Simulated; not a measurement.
Cell and atoms of amorphous Zr20O41K2:

```yaml
crystal:
  lattice:
    - [9.03402, -0.14923, 0.22421]
    - [-0.14923, 9.28491, -0.01544]
    - [0.22421, -0.01544, 9.77710]
  atoms:
    - { symbol: Zr, position: [0.72125, 0.69982, 0.62004] }
    - { symbol: Zr, position: [0.80890, 0.11329, 0.45511] }
    - { symbol: Zr, position: [0.09060, 0.47326, 0.92673] }
    - { symbol: Zr, position: [0.63611, 0.84515, 0.27645] }
    - { symbol: Zr, position: [0.12576, 0.77145, 0.76377] }
    - { symbol: Zr, position: [0.12541, 0.33539, 0.25531] }
    - { symbol: Zr, position: [0.46794, 0.86579, 0.92717] }
    - { symbol: Zr, position: [0.12653, 0.11357, 0.94837] }
    - { symbol: Zr, position: [0.37755, 0.88922, 0.53289] }
    - { symbol: Zr, position: [0.32518, 0.66293, 0.18664] }
    - { symbol: Zr, position: [0.98141, 0.85753, 0.14540] }
    - { symbol: Zr, position: [0.01453, 0.60860, 0.44934] }
    - { symbol: Zr, position: [0.75927, 0.35517, 0.71390] }
    - { symbol: Zr, position: [0.73473, 0.61271, 0.96490] }
    - { symbol: Zr, position: [0.13663, 0.22575, 0.60638] }
    - { symbol: Zr, position: [0.48229, 0.23245, 0.45855] }
    - { symbol: Zr, position: [0.82782, 0.01272, 0.78257] }
    - { symbol: Zr, position: [0.70268, 0.49280, 0.31584] }
    - { symbol: Zr, position: [0.33934, 0.03014, 0.18734] }
    - { symbol: Zr, position: [0.33322, 0.53424, 0.55539] }
    - { symbol: O, position: [0.08048, 0.00314, 0.75439] }
    - { symbol: O, position: [0.12118, 0.04614, 0.16347] }
    - { symbol: O, position: [0.90874, 0.19304, 0.64726] }
    - { symbol: O, position: [0.35034, 0.32954, 0.61959] }
    - { symbol: O, position: [0.36276, 0.85516, 0.31623] }
    - { symbol: O, position: [0.94696, 0.71236, 0.65712] }
    - { symbol: O, position: [0.53484, 0.64689, 0.26270] }
    - { symbol: O, position: [0.04644, 0.28854, 0.06648] }
    - { symbol: O, position: [0.24137, 0.52303, 0.35544] }
    - { symbol: O, position: [0.70499, 0.17125, 0.84626] }
    - { symbol: O, position: [0.10405, 0.44320, 0.56436] }
    - { symbol: O, position: [0.26781, 0.82579, 0.05216] }
    - { symbol: O, position: [0.80523, 0.49081, 0.54683] }
    - { symbol: O, position: [0.50419, 0.71180, 0.56175] }
    - { symbol: O, position: [0.77977, 0.75705, 0.12087] }
    - { symbol: O, position: [0.34905, 0.87398, 0.75095] }
    - { symbol: O, position: [0.63766, 0.21421, 0.59534] }
    - { symbol: O, position: [0.00573, 0.69061, 0.94325] }
    - { symbol: O, position: [0.56500, 0.00817, 0.42021] }
    - { symbol: O, position: [0.83913, 0.97138, 0.28672] }
    - { symbol: O, position: [0.14409, 0.28543, 0.81769] }
    - { symbol: O, position: [0.23248, 0.57883, 0.78013] }
    - { symbol: O, position: [0.68323, 0.82883, 0.82794] }
    - { symbol: O, position: [0.77871, 0.69857, 0.40267] }
    - { symbol: O, position: [0.69410, 0.46588, 0.10726] }
    - { symbol: O, position: [0.34456, 0.23103, 0.27163] }
    - { symbol: O, position: [0.49788, 0.66873, 0.99833] }
    - { symbol: O, position: [0.87538, 0.44415, 0.87596] }
    - { symbol: O, position: [0.69741, 0.26442, 0.34116] }
    - { symbol: O, position: [0.51377, 0.45059, 0.44126] }
    - { symbol: O, position: [0.08476, 0.73289, 0.27251] }
    - { symbol: O, position: [0.64317, 0.53987, 0.77198] }
    - { symbol: O, position: [0.34628, 0.08774, 0.97679] }
    - { symbol: O, position: [0.55066, 0.95771, 0.11213] }
    - { symbol: O, position: [0.03373, 0.19828, 0.40824] }
    - { symbol: O, position: [0.78167, 0.93494, 0.58806] }
    - { symbol: O, position: [0.23003, 0.49221, 0.08857] }
    - { symbol: O, position: [0.20458, 0.73768, 0.54674] }
    - { symbol: O, position: [0.92922, 0.99084, 0.97431] }
    - { symbol: O, position: [0.94769, 0.46422, 0.29851] }
    - { symbol: O, position: [0.29384, 0.08667, 0.52226] }
    - { symbol: K, position: [0.44446, 0.36065, 0.91974] }
    - { symbol: K, position: [0.75952, 0.19195, 0.09552] }
```

Methods: PBE, scalar-relativistic without spin-orbit coupling; r2SCAN, scalar-relativistic without spin-orbit coupling; HSE06, scalar-relativistic without spin-orbit coupling. Neutral PBE cell, relaxed on the zone centre alone, then run at fixed geometry for pressure and energy: sampling: a 2×2×2 Γ-centred mesh; Fermi-Dirac width 0.02 eV; no spin polarisation. Exact exchange is cut at the faces of this 9 Å cell, which leaves hybrid gaps a finite-size error.

Preparation: random packing, a CHGNet melt and quench, and a DFT relaxation. O atoms were pushed apart during the dynamics, to hinder bonds among them. The hot cell started wider than the set density and was brought back towards it in steps. It is the lowest in DFT energy of 2 quenches. It is a model cell: composition and starting density were chosen by hand, and all elements were melted together. No dispersion term was used. The simulated quench is rapid and tends to freeze in more defects than a deposited or slowly cooled glass has. Values belong to this one cell and scatter from quench to quench. Volume and shape were free in the relaxation.

**Question.** Give the pressure and the spacing of the highest filled and lowest empty levels.

**Answer.** 
```yaml
Pressure on a 2×2×2 Γ-centred mesh: -0.04 GPa
Largest force and stress component on that mesh (the relaxation ran on the zone centre alone): 0.13 eV/Å and 0.1 GPa
Level gap on a 2×2×2 Γ-centred mesh (PBE): 3.45 eV
Level gap at the zone centre (PBE): 3.58 eV
Level gap at the zone centre (r2SCAN): 4.02 eV
Level gap at the zone centre (HSE06): 5.09 eV
Distance between the nearest levels spread over more than a fifth of the atoms or a third of the atoms of their main element (six at least) (PBE, zone centre): 3.87 eV
```

**Question.** At PBE and the zone centre, how localised are the states just below and above the Fermi level (participation number: the atoms over which a state spreads)?

**Answer.** The highest filled state is spread over 5.3 atoms' worth, largest on O30, with weights by element (charge in smoothed Voronoi cells) O 0.94, Zr 0.05, K 0.02. The lowest empty state is spread over 18.0 atoms' worth, largest on Zr9, with weights by element (charge in smoothed Voronoi cells) Zr 0.63, O 0.37, K 0.00.

At PBE the levels at the filled edge of the gap are localised (band-tail or defect states), and the nearest spread-out levels lie 3.9 eV apart at the zone centre.

Cut-offs for bonds: Zr-Zr 3.41 Å, Zr-O 2.90 Å, Zr-K 3.94 Å, O-O 1.58 Å, O-K 3.23 Å, K-K 4.47 Å. Two cations that share two anions don't count as bonded, nor two that share one unless they lie closer than Zr-Zr 3.32 Å, Zr-K 3.83 Å, K-K 4.34 Å.

Added carriers, by PBE, scalar-relativistic without spin-orbit coupling on the zone centre alone. Charged cells keep the cell fixed and stand in a uniform background, with no image correction, at a width of 0.01 eV; where the count is odd the moment is locked at 1 μB, unless the neutral cell bore moments. Each starts from the undistorted neutral geometry alone. PBE's self-interaction favours spread-out carriers, so it can miss traps that a hybrid finds.

**Question.** What happens at PBE when the cell takes an extra electron and the atoms relax?

**Answer.** Relaxation lowers the charged cell by 0.32 eV. The largest moves are O24 0.19 Å, Zr6 0.13 Å, O46 0.12 Å, Zr15 0.09 Å. The level that holds the added charge spreads over 12.2 atoms' worth, most on Zr15 (weight 0.18): a partly localised carrier. No bond crosses its cut-off with a change of over 0.15 Å (metal-metal contacts aside). Made neutral again at that geometry, the cell lies +0.63 eV from the neutral start.

**Question.** What happens at PBE when the cell takes a hole and the atoms relax?

**Answer.** Relaxation lowers the charged cell by 0.26 eV. The largest moves are O30 0.23 Å, K62 0.18 Å, Zr13 0.18 Å, O37 0.14 Å. The level that was emptied spreads over 3.8 atoms' worth, most on O37 (weight 0.39): a localised (trapped) carrier, which neighbours of that atom can share. Bonds broken: O45-K62. Made neutral again at that geometry, the cell lies +0.73 eV from the neutral start.
